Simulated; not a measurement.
A structure of GaSe on PtSe2 (PtSe2 octahedral (1T); facing atoms over hollows or bridges; layers strained to one cell) off equilibrium:

```
CELL_PARAMETERS angstrom
      3.70673     0.00000     0.00000
     -1.85337     3.21013     0.00000
      0.00000     0.00000    28.52000
ATOMIC_POSITIONS crystal
  Se 0.66667 0.33333 0.31557
  Pt 0.00000 0.00000 0.36150
  Se 0.33333 0.66667 0.40743
  Se 0.00000 0.00000 0.51613
  Ga 0.33333 0.66667 0.55715
  Ga 0.33333 0.66667 0.64341
  Se 0.00000 0.00000 0.68443
```

These are PBE+D3(BJ) (plane waves to 420 eV, PAW) values and carry that method's errors. Scalar-relativistic, without spin–orbit coupling. Its k-point mesh 9×9×1, Fermi–Dirac width 0.01 eV. A dipole correction is on.

Question: What forces act on the atoms (eV/Å, in the order given)?

Answer: 
| atom | Fx | Fy | Fz |
|---|---|---|---|
| Se1 | 0.000 | 0.000 | -0.181 |
| Pt2 | 0.000 | 0.000 | 0.071 |
| Se3 | 0.000 | 0.000 | 0.129 |
| Se4 | 0.000 | 0.000 | -0.341 |
| Ga5 | 0.000 | 0.000 | 0.422 |
| Ga6 | 0.000 | 0.000 | -0.436 |
| Se7 | 0.000 | 0.000 | 0.336 |
